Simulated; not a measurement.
The parent structure is Rb in the bcc (W type) structure (space group Im-3m, No. 229; a = 5.671 Å). Axes: x, y, z lie along the cube axes.

Computed with plane-wave PAW DFT at the PBE level (unnamed code 420 eV), no spin-orbit coupling, earlier PAW set.

Before the change:

The band gap is zero.

Modification: a free-standing slab of 4 layers (4 atoms, 1 a layer) is cut normal to [110], with 15 Å of vacuum and the in-plane cell held at bulk; forces were under the threshold from the start, so the atoms kept their bulk positions.

Task: Predict the new excess energy per area of both faces.

Result: The excess energy per area of both faces (slab less bulk energy over the cell's area: twice a surface energy) is 0.16 J/m².

Task: What happens to the band gap?

Result: The band gap remains zero.

Slab and bulk use different k-meshes, which limits the precision of the excess energy. Whether these cells are dynamically stable was not tested. The final runs are not spin-polarised.
